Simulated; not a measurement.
An input (PBEsol-D3(BJ)/PAW, spin-orbit coupling left out):

Input:
```yaml
crystal:
  lattice:
    - [4.0593792659, 0, 0]
    - [-2.029689633, 3.5155255679, 0]
    - [0, 0, 15.2658651853]
  atoms:
    - { symbol: I, position: [0, 0, 0.1261306321] }
    - { symbol: Hg, position: [0.3333333333, 0.6666666667, 0.25] }
    - { symbol: I, position: [0, 0, 0.3738693679] }
    - { symbol: I, position: [0, 0, 0.6261306321] }
    - { symbol: Hg, position: [0.6666666667, 0.3333333333, 0.75] }
    - { symbol: I, position: [0, 0, 0.8738693679] }
basis: { ecutwfc: 420, ecutrho_ratio: 4, xc_grid: 2, fft_grid_basis: typed }
kpoints: { mp_grid: { grid: [13, 13, 3] } }
hamiltonian:
  xc: pbesol
  dispersion: d3bj
  pseudopotentials: { kind: paw }
scf: { occupations: { method: fermi_dirac, width: 0.05 }, convergence: { dr2_threshold: 0.0000000006 } }
output: { forces: true, stress: true }
checkpoint: { write: state.ck, write_every: 1000 }
```

Question: Which set-up lines will the program print for symmetry, k-points, plane waves at Γ and bands?

Answer: Space group P63/mmc (ITA 194) with 24 operations, k-points 42 of 507, 4263 plane waves at Γ, 61 bands.

Relaxations keep the symmetry of their start, so a distortion to a lower symmetry or another phase is not found.
